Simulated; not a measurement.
Migration barriers of vacancies in metallic hosts: PBE bands (plane waves to 420 eV, PAW, climbing-image NEB) beside the CHGNet universal potential on its own band (it has no charge state). Forward barriers of single hops from the lowest site run, static nuclei, no finite-size correction. Most of the PBE meshes are coarse for metals, so the smallest barriers (Cd, Li) and small differences between the two methods may not outlast a denser mesh or a larger cell. The rows are a random draw from the bands that converged and passed our checks of state and shape. Saddle orders were checked for a part of the study's bands only and are not shown. Vacancies start on their lattice site; split forms were not set up. Spin-orbit coupling is left out.

```csv
Defect,Route,"Hop (Å), direction in the unit cell","End over start, densest mesh run (eV)",Cell and PBE mesh,CHGNet k-points,PBE (eV),CHGNet (eV)
"Os vacancy in hcp Os, charge 0",a nearby Os jumps into the vacancy,"2.66 along (0.64, 0.32, 0.50)",0.00,"36 sites, 2×2×2 shifted along c",none,3.19,1.08
"Be vacancy in hcp Be, charge 0",a nearby Be jumps into the vacancy,"2.26 along (0.00, -1.00, 0.00)",0.00,"36 sites, 5×5×4 shifted along c",none,0.73,[?]
"Pd vacancy in fcc Pd, charge 0",a nearby Pd jumps into the vacancy,"2.69 along (0.00, 0.48, -0.48)",0.00,"32 sites, 2×2×2 shifted",none,1.05,0.52
"Zn vacancy in hcp Zn, charge 0",a nearby Zn jumps into the vacancy,"2.56 along (0.00, -0.97, 0.00)",0.00,"36 sites, 2×2×2 shifted along c",none,0.27,0.18
"Ta vacancy in bcc Ta, charge 0",a nearby Ta jumps into the vacancy,"2.64 along (-0.46, 0.46, -0.46)",0.00,"36 sites, 2×2×3 shifted",none,0.82,[?]
"Li vacancy in bcc Li, charge 0",a nearby Li jumps into the vacancy,"2.60 along (-0.44, -0.44, -0.44)",0.00,"54 sites, 3×3×3 shifted",none,0.06,0.10
"Ag vacancy in fcc Ag, charge 0",a nearby Ag jumps into the vacancy,"2.86 along (0.00, 0.49, -0.49)",0.00,"32 sites, 3×3×3 shifted",none,0.60,0.45
"Cd vacancy in hcp Cd, charge 0",a nearby Cd jumps into the vacancy,"3.01 along (-0.33, 0.33, -0.43)",0.00,"36 sites, 2×2×2 shifted along c",none,0.08,0.12
```

Task: Fill in the missing entries.

Result: 
- Be vacancy in hcp Be, charge 0, CHGNet (eV): 0.40
- Ta vacancy in bcc Ta, charge 0, CHGNet (eV): 0.61
